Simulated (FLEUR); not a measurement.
Short convergence ladders for InN (R3m, 2 atoms in the cell)

```yaml
crystal:
  lattice:
    - [0.00000, 2.47755, 2.47755]
    - [2.47755, 0.00000, 2.47755]
    - [2.47755, 2.47755, 0.00000]
  atoms:
    - { symbol: In, position: [0.00583, 0.00583, 0.00583] }
    - { symbol: N, position: [0.25000, 0.25000, 0.25000] }
```

Base method: FLEUR with LDA (Perdew-Zunger), all-electron FLAPW (FLEUR), scalar-relativistic valence.

Base settings: Kmax = 4.5 1/bohr; GmaxXC = 13.5 1/bohr; xcFunctional = pz; jspins = 1; l_soc = F; mode = hist; fermiSmearingEnergy = 0.00073499 Htr; mesh (inpgen div1-3) = 4 4 4; inpgen gamma flag = true; Gmax = 13.5 1/bohr.

Core times come from one kind of shared machine, to one figure; runs under 30 s give none.

**Shifted k-point meshes**

In this ladder: kpt_gamma = false.

Only quantities that move along the ladder and can be compared are tabulated.

```csv
kpt_div,free energy less the last step's (meV/atom),core time / last (rough)
2 2 2,27.41,–
6 6 6,-0.50,0.2
10 10 10,-0.10,0.8
12 12 12,0.00,1
```

Coarsest kpt_div that holds the free energy within 5 meV/atom of the last step, with all finer ones: 6 6 6, at about 0.2 of the last step's time; the step before is off by 27 meV/atom.

**The k-point mesh at a smearing width of 0.3 eV**

In this ladder: fermiSmearingEnergy = 0.0110248 Htr. Moved along: kpt_gamma.

Only quantities that move along the ladder and can be compared are tabulated.

```tsv
kpt_div	free energy less the last step's (meV/atom)	core time / last (rough)
4 4 4	22.83	–
6 6 6	-0.34	0.2
9 9 9	-0.60	0.7
10 10 10	0.00	1
```

Coarsest kpt_div that holds the free energy within 2 meV/atom of the last step, with all finer ones: 6 6 6, at about 0.2 of the last step's time; the step before is off by 23 meV/atom.

**The mesh under tetrahedron occupations**

In this ladder: mode = tetra; fermiSmearingEnergy = 0.0001 Htr.

Only quantities that move along the ladder and can be compared are tabulated.

```tsv
kpt_div	free energy less the last step's (meV/atom)	core time / last (rough)
5 5 5	8.09	0.07
7 7 7	0.99	0.1
11 11 11	0.39	0.4
14 14 14	0.00	1
```

Coarsest kpt_div that holds the free energy within 2 meV/atom of the last step, with all finer ones: 7 7 7, at about 0.1 of the last step's time; the step before is off by 8.1 meV/atom.

On the base run: the starting cell has typed, rounded lattice constants, without a prior relaxation at this level. Its lattice was rescaled by up to half a per cent. One atom was moved a little off its site on purpose. Values depend on the basis (sphere radii, cutoffs, local orbitals), which need not be converged. No gap is read from this output.
